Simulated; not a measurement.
## Bi2Se3 under a change: one layer a cell, next layer not shifted, start P-3m1

Base system: Bi₂Se₃ in the Bi2Te3 type structure (space group R-3m, No. 166; a = 4.082 Å, c = 27.664 Å (hexagonal axes)).

Modification: the layers are restacked (one layer a cell, next layer not shifted, start P-3m1; a/√3 is a third of the long diagonal of a hexagonal layer's cell, and shifts in brackets are in units of the in-plane vectors) and relaxed.

Method: PBEsol-D3(BJ) (plane waves to 420 eV, PAW, no spin-orbit coupling), earlier PAW set. k-mesh 9×9×4 (Γ-centred); smearing 0.05 eV (Fermi–Dirac), for the changed cell.

The volume per atom grows by 0.71 Å³, from 26.61 Å³ to 27.32 Å³ and the density decreases by 0.21 g/cm³ (8.17 g/cm³ → 7.96 g/cm³). The energy increases by 0.02 eV/atom (to 0.01 eV only: unlike meshes or grids) and the band gap changes from zero to 0.11 eV. The gap character (in this cell's own zone, which can be folded) is direct at Γ and the gap between layers is 2.59 Å.

With Bi present, leaving out spin-orbit coupling can change the band edges. Stability against distortions was not tested. All final runs are without spin polarisation. Gaps under 0.05 eV, about the width of the smearing, are given as zero. The zero or small gap of Bi2Se3 can change with the level of theory. Labels are those of the standard path for the cell's own space group.

The program is a code for electronic structure.
